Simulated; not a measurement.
The parent structure is Cr in the bcc (W type) structure (space group Im-3m, No. 229; a = 2.8142 Å; non-magnetic).

Structures relaxed with the program, PBEsol, PAW, cutoff 420 eV, no SOC.

Base:

Simulated powder pattern, Cu Kα1, λ = 1.54056 Å (kinematic, ideal powder, no thermal factors, no anomalous dispersion; the 8 strongest lines at most, above 2 %, up to 2θ = 90°):

```
2θ (°)  I/Imax (%)    hkl
------  ----------  -----
45.55          100  (110)
66.38           14  (200)
84.20           27  (211)
```

It is then changed as follows: Fe replaces 75.0 % of the Cr, ordered in a cell of 4 atoms (starting symmetry Cmmm) and fully relaxed.

Starting cell:

```
CELL_PARAMETERS angstrom
     -1.39692     1.39692    -1.39692
      1.39692    -1.39692    -1.39692
     -5.58770    -5.58770     0.00000
ATOMIC_POSITIONS crystal
  Fe 0.00000 0.00000 0.00000
  Cr 0.50000 0.50000 0.75000
  Fe 0.00000 0.00000 0.50000
  Fe 0.50000 0.50000 0.25000
```

Problem. How do the reflections move or split?

Solution. 
Simulated powder pattern, Cu Kα1, λ = 1.54056 Å (kinematic, ideal powder, no thermal factors, no anomalous dispersion; the 8 strongest lines at most, above 2 %, up to 2θ = 90°):

```csv
2θ (°),I/Imax (%),hkl
45.79,100,(112)
45.88,25,(004)
46.43,24,(020)
66.20,7.4,(200)
67.34,14,(024)
84.28,7.0,(204)
84.87,14,(116)
85.66,14,(132)
```

The indices refer to each structure's own conventional cell; one index is shown for lines that coincide. The space group is now Cmmm (No. 65).

Other magnetic orders, which the real material may have, were not ruled out. These are small ordered cells, not random alloys; other orderings at the same x differ. No phonon test of stability was made. CrFe3 is magnetic here, with about 2.0 to 2.3 μB on Fe and a small opposite moment of 0.2 μB on Cr. The base lost its starting moments and was finished without spin polarisation. Real Cr is antiferromagnetic at low temperature and ambient pressure, an order that this cell doesn't hold.
